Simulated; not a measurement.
Consider a 16-atom cell of (Ge,Sn) started in the hexagonal diamond (lonsdaleite) structure, site fractions Ge 0.500, Sn 0.500, short-range order 0.00 among the nearest mixed sites of the first mixed sublattice (0 is random, a negative value favours unlike neighbours), space group P1 at the end. Its start:

```xyz
16
Lattice="-4.3074 -0.0196 -7.4432 4.1797 -0.0158 -7.3657 4.2402 -7.6069 0.0202" Properties=species:S:1:pos:R:3 pbc="T T T"
Ge     2.0513    -1.1004    -6.9548
Sn    -2.1210    -1.0775    -6.8712
Sn     4.1353    -5.2004    -6.7129
Ge     0.0258    -5.2671    -6.7569
Sn     0.0448    -2.7418    -7.7652
Sn     4.1626    -2.5604    -7.8551
Ge     2.0041    -6.2464    -8.0443
Sn     6.4120    -6.2430    -8.0810
Sn    -0.0922    -2.6227   -10.6206
Sn    -0.1423    -2.7633    -3.3430
Ge     2.0112    -6.2477   -10.5565
Ge     2.0493    -6.3320    -3.3771
Sn     2.0184    -1.0818    -4.2289
Ge     2.0106    -1.1349   -11.5164
Ge     4.2069    -5.1875    -4.0248
Ge     4.1234    -5.3319   -11.6010
```

The mixing enthalpy is taken against the end members in the hexagonal diamond (lonsdaleite) type (which need not be the stable form of every end member), relaxed in the same cell and mesh.

Methods: PBE (plane waves to 420 eV, PAW); PBE with spin-orbit coupling (plane waves to 420 eV, PAW); HSE06 (plane waves to 420 eV, PAW). Geometries and values that name no level are of the first. Values not marked SOC have no spin–orbit coupling. Its k-point mesh 4×4×4, Fermi–Dirac width 0.01 eV. HSE06 ran on meshes of its own (3×3×3); its edges and gaps are taken over the mesh and over extra points off it, mostly where PBE has its edges.

```json
[
 {"end member": "Ge", "weight": "0.500", "volume per atom (Å³)": "23.87"},
 {"end member": "Sn", "weight": "0.500", "volume per atom (Å³)": "36.79"}
]
```

**Question.** Predict the alloy's volume, bond lengths, mixing enthalpy and gap.

**Answer.** 
```
Item                                                                                              Result
----------------------------------------------------------  --------------------------------------------
volume per atom                                                                                 30.04 Å³
Ge–Sn bonds (within 1.22 times the sum of covalent radii)   2.685 Å on average, from 2.631 to 2.727 (16)
Sn–Sn bonds (within 1.22 times the sum of covalent radii)    2.829 Å on average, from 2.802 to 2.852 (8)
Ge–Ge bonds (within 1.22 times the sum of covalent radii)    2.585 Å on average, from 2.539 to 2.620 (8)
mixing enthalpy per site of the mixed sublattice                                                  57 meV
departure of the mean lattice parameter from Vegard's line                                        +0.2 %
PBE gap over the mesh and listed points off it                                       closed or nearly so
HSE06 gap (3×3×3 mesh)                                                                            closed
PBE+SOC gap over the mesh and listed points off it                                   closed or nearly so
```
